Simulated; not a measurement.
## Variants of one calculation on a (101) slab of GaP (cut from a parent of space group no. 216; 16 atoms in the cell)

```
CELL_PARAMETERS angstrom
      5.41073     0.00000     0.00000
      0.00000     7.65193     0.00000
      0.00000     0.00000    19.78230
ATOMIC_POSITIONS crystal
  Ga 0.00000 0.62500 0.45128
  Ga 0.50000 0.37500 0.35385
  Ga 0.00000 0.12500 0.45128
  Ga 0.50000 0.87500 0.35385
  Ga 0.00000 0.12500 0.64615
  Ga 0.50000 0.87500 0.54872
  Ga 0.00000 0.62500 0.64615
  Ga 0.50000 0.37500 0.54872
  P  0.25000 0.37500 0.45128
  P  0.75000 0.12500 0.35385
  P  0.25000 0.87500 0.45128
  P  0.75000 0.62500 0.35385
  P  0.25000 0.87500 0.64615
  P  0.75000 0.62500 0.54872
  P  0.25000 0.37500 0.64615
  P  0.75000 0.12500 0.54872
```

Base run A: the program with PBE, PAW files, self-consistent single point.

Its settings: basis.ecutwfc = 420 eV; kpoints.mp_grid.grid = 3 3 1; hamiltonian.xc = pbe; hamiltonian.pseudopotentials = {kind: paw} (the program's default PAW files); scf.occupations.method = gaussian; scf.occupations.width = 0.1 eV.

The starting cell comes from a database of computed structures (which also holds hypothetical and non-ambient phases and stackings), without a prior relaxation at this level. The slab is cut from that crystal, and its faces are unrelaxed. Its lattice was rescaled in the plane by a random factor within 2.5 % of one. Spin polarisation is off, though cut faces can carry moments; a gap of a slab can lie between surface states. In the base run, forces exceed 1 eV/Å.

ΔF is the free energy per atom less that of run A. A dash stands where there is no value to compare (another energy zero or no entropy term, no result, no spin, no clean gap, or a mesh too coarse for one). Absolute energies have different zeros for different potentials, functionals, Hubbard and dispersion terms and are not compared across them.

Runs:
- B: scf.convergence.dr2_threshold: default (1e-07 eV) → 1e-08 eV
- C: vacuum of 12 angstrom (first run: 14 Å); efield.axis: default → 3; efield.dipole_correction: default → true
- D: hamiltonian.xc: pbe → rpbe [RPBE]
- E: kpoints.mp_grid.grid: 3 3 1 → 2 2 1; kpoints.mp_grid.shift: default → 0.5 0.5 0
- F: scf.mixing.algorithm: default (the program chose MSR1) → broyden
- G: scf.mixing.preconditioner: default (the program chose Resta) → kerker_dos

```
run  ΔF (meV/atom)  largest force (eV/Å)  gap on the mesh (eV)  k-points
---  -------------  --------------------  --------------------  --------
A             0.00                 1.527                 0.755         4
B             0.00                 1.527                 0.755         4
C             0.00                 1.527                 0.755         4
D                –                 1.537                 0.805         4
E            -17.3                 1.494                 0.946         1
F             0.00                 1.527                 0.755         4
G             0.00                 1.527                 0.755         4
```

Run E against A: The free energy falls by 17.3 meV/atom, the largest force goes from 1.527 to 1.494 eV/Å and the gap on the mesh goes from 0.755 to 0.946 eV.

Run D against A: The largest force hardly changes (1.527 to 1.537 eV/Å) and the gap on the mesh goes from 0.755 to 0.805 eV.

Keys are those of the program.
